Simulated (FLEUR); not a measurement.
## How far to go with the basis cutoff: KF (I4mm, 2 atoms in the cell)

```yaml
crystal:
  lattice:
    - [0.00000, 2.68838, 2.68838]
    - [2.68838, 0.00000, 2.68838]
    - [2.68838, 2.68838, 0.00000]
  atoms:
    - { symbol: K, position: [0.00930, 0.00930, 0.99070] }
    - { symbol: F, position: [0.50000, 0.50000, 0.50000] }
```

Level of theory: PBE, all-electron FLAPW (FLEUR), scalar-relativistic valence run with FLEUR.

Base settings: Kmax = 3.8 1/bohr; GmaxXC = 15.2 1/bohr; xcFunctional = pbe; jspins = 1; l_soc = F; mode = hist; fermiSmearingEnergy = 0.00183747 Htr; mesh (inpgen div1-3) = 3 3 3; inpgen gamma flag = false; Gmax = 15.2 1/bohr.

Moved along: Gmax, GmaxXC.

The second cell is the first with its lattice scaled by 0.98.

The mesh stays at the base's, so the ladder's end is converged at best in this setting alone.

Only quantities that move along the ladder and can be compared are tabulated; the gap is left out on so coarse a mesh.

Core times come from one kind of shared machine, to one figure; runs under 30 s give none.

The starting cell has typed, rounded lattice constants, without a prior relaxation at this level. Its lattice was rescaled by up to half a per cent. One atom was moved a little off its site on purpose. Values depend on the basis (sphere radii, cutoffs, local orbitals), which need not be converged.

| Kmax | free energy less the last step's (meV/atom) | energy of the compressed cell less the first (meV/atom) | largest difference of a force vector from the last step's (eV/Å) | core time / last (rough) |
|---|---|---|---|---|
| 2.25 1/bohr | 10598.21 | 460.80 | 0.464 | – |
| 2.4 1/bohr | 7253.45 | 769.88 | 0.071 | – |
| 2.55 1/bohr | 4752.80 | -25.67 | 0.200 | – |
| 2.69 1/bohr | 3316.51 | 96.43 | 0.126 | – |
| 2.82 1/bohr | 2064.81 | 11.24 | 0.022 | – |
| 2.94 1/bohr | 1487.68 | 132.18 | 0.012 | – |
| 3.18 1/bohr | 804.45 | -106.35 | 0.021 | – |
| 3.4 1/bohr | 392.91 | -7.37 | 0.004 | – |
| 3.6 1/bohr | 206.07 | 41.21 | 0.001 | – |
| 3.8 1/bohr | 123.95 | 8.80 | 0.007 | – |
| 3.99 1/bohr | 65.47 | 12.65 | 0.004 | 0.6 |
| 4.16 1/bohr | 39.66 | 16.40 | 0.003 | – |
| 4.42 1/bohr | 15.83 | 15.37 | 0.002 | 0.5 |
| 4.65 1/bohr | 6.28 | 15.11 | 0.001 | 0.6 |
| 5.03 1/bohr | 0.00 | 15.31 | 0.000 | 1 |

Coarsest Kmax that holds the energy of the compressed cell less the first within 2 meV/atom of the last step, with all finer ones: 4.16 1/bohr; the step before is off by 2.7 meV/atom.

Coarsest Kmax that holds the free energy within 5 meV/atom: not settled: the last two steps still differ by 6.3 meV/atom, over half the tolerance, so the ladder does not show it.
